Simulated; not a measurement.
Band offset of AlP/GaAs (11-20) on GaAs by the potential line-up, from a (11-20) superlattice of 7 layers of AlP and 7 of GaAs (both in the wurtzite type), in-plane lattice that of GaAs; the cell holds Al14P14Ga14As14 (AlP and GaAs held in this type, which need not be the stable form). Offsets are the edge of GaAs less that of AlP.

Values marked by level come from PBE (plane waves to 420 eV, PAW); HSE06 (plane waves to 420 eV, PAW). Geometries and values that name no level are of the first. Spin–orbit coupling is left out; PBE gaps are too small against experiment. Its k-point mesh 5×5×1, Fermi–Dirac width 0.01 eV. HSE06 ran on meshes of its own (3×3×5); its edges and gaps are taken over the mesh and over extra points off it, mostly where PBE has its edges.

```csv
quantity (eV),AlP,GaAs
valence edge over the bulk's mean potential (HSE06),2.140,1.297
conduction edge over the same (HSE06),4.457,2.305
```

In the superlattice the mean electrostatic potential energy in GaAs lies +1.498 eV against that in AlP (PBE).

Q: Work out the offsets and the type of alignment.

A: Valence: 1.297 − (2.140) + (+1.498) = +0.655 eV. Conduction: 2.305 − (4.457) + (+1.498) = -0.654 eV. The junction is type I (straddling).
